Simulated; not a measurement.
Start from TaC in the rock salt structure (space group Fm-3m, No. 225; relaxed with 0.1 eV smearing).

```
CELL_PARAMETERS angstrom
      0.00000     2.23793     2.23793
      2.23793     0.00000     2.23793
      2.23793     2.23793     0.00000
ATOMIC_POSITIONS crystal
  C  0.00000 0.00000 0.00000
  Ta 0.50000 0.50000 0.50000
```

Cartesian axes are those of the cell as printed.

All numbers come from PBE, no spin-orbit coupling.

One change was made to it. Results:

```csv
quantity,base,after
energy relative to the base (free energy F),0 meV/atom,+55 meV/atom
```

Q: Which of these changes matches the shift in energy?
A. isotropic strain +1.74 %
B. biaxial strain −3.51 %, plane normal [001], out-of-plane cell length relaxed
C. uniaxial strain ε_zz = −4.29 %, other cell strains held at zero
D. 8 GPa uniaxial compression along x

A: C, uniaxial strain ε_zz = −4.29 %. For comparison, the energy relative to the base in the other runs: isotropic strain +1.74 % gives +29 meV/atom; 8 GPa uniaxial compression along x gives +3.0 meV/atom; biaxial strain −3.51 %, plane normal [001] gives +79 meV/atom.

Relaxations keep the symmetry that start and load share; stability was not tested. The cell may lie outside the range where this phase exists.
